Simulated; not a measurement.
**A 2x2 cell of the 1x1 (110) surface of tetragonal MoSi2 (cut with top plane Mo + 2 Si), relaxed from a rattled start**

The numbers are results of PBE (plane waves to 420 eV, PAW), not measurements.

Set-up: 48 atoms, 6.8 Å thick at the start (thin: gaps and levels are the slab's own); mesh 4x4x1; 0.1 eV smearing; dipole correction on; 24 atoms held, the rest relaxed; no spin, no spin-orbit, no U.

| Property | Result |
|---|---|
| work function of the top face | 4.21 eV |
| energy released by relaxation | 0.76 eV |
| energy gained against the symmetric clean supercell | 0.000 eV |
| cost | around 28 core-minutes (rough) |
